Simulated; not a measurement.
The parent structure is SnS in the zinc blende structure (space group F-43m, No. 216; a = 6.416 Å; a cell from a computed database, its experimental status unchecked). Axes: x, y, z lie along the cube axes.

Method: PBEsol/PAW, without spin-orbit coupling.

Before the change:

| Quantity | Value |
|---|---|
| Band gap | zero |
| Shortest interatomic distance | 277.8 pm |

It is then changed as follows: a free-standing slab of 5 layers (10 atoms, 2 a layer) is cut normal to [110], with 15 Å of vacuum and the in-plane cell held at bulk.

Question: How does this affect the gap character?

Answer: The gap character is indirect, U → Γ–Z (67 % along).

Question: What happens to the change of the spacing d12 from its bulk value of 2.268 Å?

Answer: The change of the spacing d12 from its bulk value of 2.268 Å comes out as -22.0 %.

Question: Predict the new band gap.

Answer: The band gap changes from zero to 0.74 eV.

Question: Predict the new shortest interatomic distance.

Answer: The shortest interatomic distance falls by 22.0 pm, from 277.8 pm to 255.8 pm.

Question: Predict the new change of the spacing d23 from its bulk value of 2.268 Å.

Answer: The change of the spacing d23 from its bulk value of 2.268 Å comes out as +0.7 %.

Whether these cells are dynamically stable was not tested. All final runs are without spin polarisation. A zero or small gap of SnS can be the functional's error rather than a property of the material. Labels are those of the standard path for the cell's own space group.
